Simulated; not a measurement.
We consider 1T (CdI2-type) VI2, described by LDA (PAW).

Run with plane-wave cutoff 520 eV, 12×12×6 k mesh (along the axes of the cell as run), Fermi–Dirac smearing 0.01 eV, spin-polarised start, scalar-relativistic PAW data made under PBE.

Properties against volume:

Shape and atoms are relaxed at each volume.

```json
[
 {"V (Å³/atom)": "28.003", "P (GPa)": "1.07", "direct gap at Γ (eV)": "1.711", "smallest gap on the k mesh (eV)": "0.417", "c (Å)": "6.190"},
 {"V (Å³/atom)": "28.586", "P (GPa)": "0.47", "direct gap at Γ (eV)": "1.716", "smallest gap on the k mesh (eV)": "0.480", "c (Å)": "6.274"},
 {"V (Å³/atom)": "29.170", "P (GPa)": "0.00", "direct gap at Γ (eV)": "1.720", "smallest gap on the k mesh (eV)": "0.536", "c (Å)": "6.362"},
 {"V (Å³/atom)": "29.753", "P (GPa)": "-0.37", "direct gap at Γ (eV)": "1.723", "smallest gap on the k mesh (eV)": "0.584", "c (Å)": "6.457"},
 {"V (Å³/atom)": "30.336", "P (GPa)": "-0.64", "direct gap at Γ (eV)": "1.725", "smallest gap on the k mesh (eV)": "0.625", "c (Å)": "6.559"}
]
```

The fundamental gap (0.53 eV at the equilibrium volume, with added k points) lies elsewhere than Γ–Γ.

Note: the magnetic order run is ferromagnetic (one V atom per cell); it was assumed, not searched for or taken from measurement, and real VI2 orders antiferromagnetically at low temperature; the relaxation could not lower the start's symmetry, so the cell can be a saddle point above a distorted one.

Spin–orbit coupling is not included; with these elements it can move the gap by several tenths of an eV or more.

The program is a quantum-chemistry and plane-wave code.
